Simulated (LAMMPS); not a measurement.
Consider a slab of CdTe (zinc blende) cut on the (110) plane, one half shifted rigidly along [001] and [1-10] of the cubic cell, atoms relaxed along the normal alone (0 K).

Method: classical force field (static), pair style bop, file CdTe.bop.table; code LAMMPS.

Fault energy γ (mJ/m²); x and y are the two shifts in Å.
```
y \ x  0.00  0.57  1.14  1.71  2.28  2.85  3.41  3.98  4.55  5.12  5.69  6.26  6.83
-----  ----  ----  ----  ----  ----  ----  ----  ----  ----  ----  ----  ----  ----
4.83      0   180   569   730   838   949  1017   949   838   730   569   180     0
4.43     32   211   598   747   858   969  1026   969   858   747   598   211    32
4.02    123   310   676   802   911  1008  1033  1008   911   802   676   310   123
3.62    265   466   773   883   981  1028  1034  1028   981   883   773   466   265
3.22    451   658   879   973  1023  1030  1031  1030  1023   973   879   658   451
2.82    629   833   974  1022  1029  1029  1028  1029  1029  1022   974   833   629
2.41    697   900  1011  1030  1030  1027  1026  1027  1030  1030  1011   900   697
2.01    629   833   974  1022  1029  1029  1028  1029  1029  1022   974   833   629
1.61    451   658   879   973  1023  1030  1031  1030  1023   973   879   658   451
1.21    265   466   773   883   981  1028  1034  1028   981   883   773   466   265
0.80    123   310   676   802   911  1008  1033  1008   911   802   676   310   123
0.40     32   211   598   747   858   969  1026   969   858   747   598   211    32
0.00      0   180   569   730   838   949  1017   949   838   730   569   180     0
```

Read from the full data:
- share of the shifts at which the halves part by over 1.2 Å: 12 %
- largest energy on the line along [001]: 1020 mJ/m²

Caution: where the halves part fully, the energy levels off at that of two free surfaces and is no fault energy.
